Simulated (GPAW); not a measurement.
Input and output of a self-consistent single point for FeS₂ (Pa-3, 12 atoms in the cell) (GPAW)

Method: PBE, LCAO dzp, GPAW PAW datasets PBE (gpaw-data 1.0.1) in GPAW.

Input as run:

```python
from ase import Atoms
from gpaw import GPAW

atoms = Atoms(['Fe', 'Fe', 'Fe', 'Fe', 'S', 'S', 'S', 'S', 'S', 'S', 'S', 'S'],
              cell=[[5.315868, 0.000000, 0.000000],
                    [0.000000, 5.315868, 0.000000],
                    [0.000000, 0.000000, 5.315868]],
              scaled_positions=[[0.000000, 0.500000, 0.500000],
                                [0.500000, 0.500000, 0.000000],
                                [0.500000, 0.000000, 0.500000],
                                [0.000000, 0.000000, 0.000000],
                                [0.385380, 0.114620, 0.885380],
                                [0.614620, 0.885380, 0.114620],
                                [0.114620, 0.885380, 0.385380],
                                [0.885380, 0.114620, 0.614620],
                                [0.885380, 0.385380, 0.114620],
                                [0.114620, 0.614620, 0.885380],
                                [0.614620, 0.614620, 0.614620],
                                [0.385380, 0.385380, 0.385380]],
              pbc=True)

calc = GPAW(mode='lcao',
            h=0.18,
            basis='dzp',
            xc='PBE',
            kpts=(3, 3, 3),
            occupations={'name': 'methfessel-paxton', 'width': 0.05, 'order': 0},
            convergence={'density': 1e-05, 'energy': 1e-05},
            symmetry={'symmorphic': False, 'tolerance': 0.0005},
            maxiter=150,
            txt='-')

atoms.calc = calc

energy = atoms.get_potential_energy()
print('Energy (eV):', round(energy, 6))
forces = atoms.get_forces()
print('Forces (eV/Ang):')
print(forces.round(5))
```

Log, with long lists cut:

```
Input parameters:
  basis: dzp
  convergence: {density: 1e-05,
                energy: 1e-05}
  h: 0.18
  kpts: [3 3 3]
  maxiter: 150
  mode: lcao
  occupations: {name: methfessel-paxton,
                order: 0,
                width: 0.05}
  symmetry: {symmorphic: False,
             tolerance: 0.0005}
  xc: PBE

species:
  Fe:
    name: Iron
    Z: 26.0
    valence: 8
    core: 18
    charge: 0.0
    file: Fe.PBE.gz

    # LCAO basis set for Fe:
    #   Name: dzp
    #   File: Fe.dzp.basis.gz
    #   Number of radial functions: 5
    #   Number of spherical harmonics: 15
    #     l=0, rc=8.9688 Bohr: 4s-sz confined orbital
    #     l=2, rc=5.1719 Bohr: 3d-sz confined orbital
    #     l=0, rc=5.3281 Bohr: 4s-dz split-valence wave
    #     l=2, rc=3.0938 Bohr: 3d-dz split-valence wave
    #     l=1, rc=8.9688 Bohr: p-type Gaussian polarization
    #   Number of RI-basis functions 0

  S:
    name: Sulfur
    Z: 16.0
    valence: 6
    core: 10
    charge: 0.0
    file: S.PBE.gz

    # LCAO basis set for S:
    #   Name: dzp
    #   File: S.dzp.basis.gz
    #   Number of radial functions: 5
    #   Number of spherical harmonics: 13
    #     l=0, rc=5.5156 Bohr: 3s-sz confined orbital
    #     l=1, rc=6.9375 Bohr: 3p-sz confined orbital
    #     l=0, rc=3.0469 Bohr: 3s-dz split-valence wave
    #     l=1, rc=3.9375 Bohr: 3p-dz split-valence wave
    #     l=2, rc=6.9375 Bohr: d-type Gaussian polarization
    #   Number of RI-basis functions 0

Reference energy: -225338.777580  # eV

Spin-paired calculation

Convergence criteria:
 Maximum [total energy] change in last 3 cyles: 1e-05 eV / valence electron
 Maximum integral of absolute [dens]ity change: 1e-05 electrons / valence electron
 Maximum integral of absolute [eigenst]ate change: 4e-08 eV^2 / valence electron
 Maximum number of scf [iter]ations: 150

Symmetries present (total): 24
Symmetries with fractional translations: 18
27 k-points: 3 x 3 x 3 Monkhorst-Pack grid
4 k-points in the irreducible part of the Brillouin zone
       k-points in crystal coordinates                weights
   0:     0.00000000    0.00000000    0.00000000          1/27
   1:     0.33333333    0.00000000    0.00000000          6/27
   2:     0.33333333    0.33333333    0.00000000         12/27
   3:     0.33333333    0.33333333    0.33333333          8/27

Wave functions: LCAO
  Diagonalizer: Serial LAPACK
  Atomic Correction: dense with blas
  Data-type: complex

Occupation numbers: Methfessel-Paxton:
  width: 0.0500  # eV
  order: 0

Eigensolver
   LCAO using direct dense diagonalizer

Densities:
  Coarse grid: 28*28*28 grid
  Fine grid: 56*56*56 grid
  Total Charge: 0.000000

Density mixing:
  Method: separate
  Backend: pulay
  Linear mixing parameter: 0.05
  old densities: 5
  Damping of long wavelength oscillations: 50

Hamiltonian:
  XC and Coulomb potentials evaluated on a 56*56*56 grid
  Interpolation: tri-quintic (5. degree polynomial)
  Poisson solver: FastPoissonSolver using
    Stencil: 6*3+1=19 point O(h^6) finite-difference Laplacian
    FFT axes: [np.int64(0), np.int64(1), np.int64(2)]
    FST axes: []

XC parameters: PBE with 2 nearest neighbor stencil

Number of atoms: 12
Number of atomic orbitals: 164
Number of bands in calculation: 52
Number of valence electrons: 80
Bands to converge: occupied

Density initialized from atomic densities
Positions:
   0 Fe     0.000000    2.657934    2.657934    ( 0.0000,  0.0000,  0.0000)
   1 Fe     2.657934    2.657934    0.000000    ( 0.0000,  0.0000,  0.0000)
   2 Fe     2.657934    0.000000    2.657934    ( 0.0000,  0.0000,  0.0000)
   3 Fe     0.000000    0.000000    0.000000    ( 0.0000,  0.0000,  0.0000)
   4 S      2.048629    0.609305    4.706563    ( 0.0000,  0.0000,  0.0000)
   5 S      3.267239    4.706563    0.609305    ( 0.0000,  0.0000,  0.0000)
   6 S      0.609305    4.706563    2.048629    ( 0.0000,  0.0000,  0.0000)
   7 S      4.706563    0.609305    3.267239    ( 0.0000,  0.0000,  0.0000)
   8 S      4.706563    2.048629    0.609305    ( 0.0000,  0.0000,  0.0000)
   9 S      0.609305    3.267239    4.706563    ( 0.0000,  0.0000,  0.0000)
  10 S      3.267239    3.267239    3.267239    ( 0.0000,  0.0000,  0.0000)
  11 S      2.048629    2.048629    2.048629    ( 0.0000,  0.0000,  0.0000)

Unit cell:
           periodic     x           y           z      points  spacing
  1. axis:    yes    5.315868    0.000000    0.000000    28     0.1899
  2. axis:    yes    0.000000    5.315868    0.000000    28     0.1899
  3. axis:    yes    0.000000    0.000000    5.315868    28     0.1899

  Lengths:   5.315868   5.315868   5.315868
  Angles:   90.000000  90.000000  90.000000

Effective grid spacing dv^(1/3) = 0.1899

     iter     time        total  log10-change:
                         energy   eigst   dens
iter:   1 --:--:--   -76.715843        c
iter:   2 --:--:--   -73.433735        c -0.99
iter:   3 --:--:--   -71.465338        c -1.08
iter:   4 --:--:--   -70.785057        c -1.27
iter:   5 --:--:--   -70.638961        c -1.50
iter:   6 --:--:--   -70.618123        c -1.99
iter:   7 --:--:--   -70.608378        c -2.51
iter:   8 --:--:--   -70.608619        c -2.69
iter:   9 --:--:--   -70.608192c       c -3.17
iter:  10 --:--:--   -70.608185c       c -3.46
iter:  11 --:--:--   -70.608168c       c -3.49
iter:  12 --:--:--   -70.608165c       c -3.71
iter:  13 --:--:--   -70.608152c       c -3.75
iter:  14 --:--:--   -70.608152c       c -4.55
iter:  15 --:--:--   -70.608152c       c -4.58
iter:  16 --:--:--   -70.608152c       c -5.15c

Converged after 16 iterations.

Dipole moment: (-0.047476, -0.047476, -0.047476) |e|*Ang

Energy contributions relative to reference atoms: (reference = -225338.777580)

Kinetic:       +143.381779
Potential:     -116.312822
External:        +0.000000
XC:             -98.072874
Entropy (-ST):   -0.000000
Local:           +0.395766
SIC:             +0.000000
--------------------------
Free energy:    -70.608152
Extrapolated:   -70.608152

Showing only first 2 kpts
 Kpt  Band  Eigenvalues  Occupancy
  0    38     10.31157    2.00000
  0    39     10.60477    2.00000
  0    40     11.29655    0.00000
  0    41     12.41166    0.00000

  1    38     10.61705    2.00000
  1    39     10.63964    2.00000
  1    40     12.21255    0.00000
  1    41     12.23217    0.00000

Fermi level: 11.07691

Gap: 0.657 eV
Transition (v -> c):
  (s=0, k=1, n=39, [0.33, 0.00, 0.00]) -> (s=0, k=0, n=40, [0.00, 0.00, 0.00])
Direct/indirect transitions are different
Direct gap: 0.692 eV
Transition at: (s=0, k=0, n=39, [0.00, 0.00, 0.00])
Energy (eV): -70.608152

Forces in eV/Ang:
  0 Fe    0.00000   -0.00000    0.00000
  1 Fe    0.00000    0.00000   -0.00000
  2 Fe   -0.00000    0.00000    0.00000
  3 Fe    0.00000   -0.00000   -0.00000
  4 S    -0.52762    0.52762   -0.52762
  5 S     0.52762   -0.52762    0.52762
  6 S     0.52762   -0.52762   -0.52762
  7 S    -0.52762    0.52762    0.52762
  8 S    -0.52762   -0.52762    0.52762
  9 S     0.52762    0.52762   -0.52762
 10 S     0.52762    0.52762    0.52762
 11 S    -0.52762   -0.52762   -0.52762
```

The run converged in 16 iterations.

The starting cell comes from a database of computed structures (which also holds hypothetical and non-ambient phases and stackings), without a prior relaxation at this level. Its lattice was rescaled by a random factor within 2.5 % of one. Values carry the incompleteness of an atom-centred basis.

Cost on one core of a shared machine: roughly 50 s.
